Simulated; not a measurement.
Consider the formation energy of CoC (P2₁3) from the elements. Reaction: C (graphite) + Co (hcp) → CoC (P2₁3). A negative value means that the right-hand side lies lower. The value is per atom of the solid.

CoC (P2₁3), 8 atoms in the cell; this is a structure built by hand that this text hasn't matched to a measured one; spin state with PBE: no moments, k-point mesh 10×10×10 on the run's own vectors.
```yaml
crystal:
  lattice:
    - [4.06267, 0.00000, 0.00000]
    - [0.00000, 4.06267, 0.00000]
    - [0.00000, 0.00000, 4.06267]
  atoms:
    - { symbol: Co, position: [0.07323, 0.07323, 0.07323] }
    - { symbol: Co, position: [0.57323, 0.42677, 0.92677] }
    - { symbol: Co, position: [0.92677, 0.57323, 0.42677] }
    - { symbol: Co, position: [0.42677, 0.92677, 0.57323] }
    - { symbol: C, position: [0.80950, 0.80950, 0.80950] }
    - { symbol: C, position: [0.30950, 0.69050, 0.19050] }
    - { symbol: C, position: [0.19050, 0.30950, 0.69050] }
    - { symbol: C, position: [0.69050, 0.19050, 0.30950] }
```

C (graphite, P6₃/mmc), 4 atoms in the cell, k-point mesh 18×18×6 on the run's own vectors. Conventional cell: a = b = 2.465 Å, c = 6.742 Å, α = β = 90.00°, γ = 120.00°.

Co (hcp, P6₃/mmc), 2 atoms in the cell; spin state with PBE: parallel moments, net moment 3.2 μB a cell, k-point mesh 30×30×16 on the run's own vectors. Conventional cell: a = b = 2.469 Å, c = 3.996 Å, α = β = 90.00°, γ = 120.00°.

Computed with an electronic-structure code (plane waves, PAW), the program's default PAW set, cutoff 420 eV, 500 eV for r2SCAN. The structures are at rest with PBE+D3(BJ); other levels are single points on them. Neutral cells; Fermi-Dirac smearing of at most 0.10 eV in the solids, energies taken to zero width. The lattices are those relaxed with PBE+D3(BJ), so at other levels the solids can be strained, which adds to the spread. A dispersion term (D3(BJ), or D4 for r2SCAN) was computed beside these levels and is taken off wherever the name lacks it. No zero-point or thermal terms. No structure search was made; lower ones may exist. Spin states are those reached from the starting moments, not proven ground states. The state moves with the level: Co (hcp) has a net moment of 3.5 μB with r2SCAN and 3.2 μB with PBE. The state moves with the level: Co (hcp) has a net moment of 3.5 μB with r2SCAN+D4 and 3.2 μB with PBE.

Task: What is the computed value (PBE+D3(BJ))?

Result: 0.64 eV/atom, for C (graphite) + Co (hcp) → CoC (P2₁3).

Task: How does the value move with the functional?

Result: 
```json
[
 {"Method": "r2SCAN", "value (eV/atom)": "0.74", "less PBE+D3(BJ)": "0.10"},
 {"Method": "r2SCAN+D4", "value (eV/atom)": "0.73", "less PBE+D3(BJ)": "0.09"}
]
```

The levels shown span 0.10 eV/atom, from PBE+D3(BJ) (0.64) to r2SCAN (0.74).

The program is an electronic-structure code.
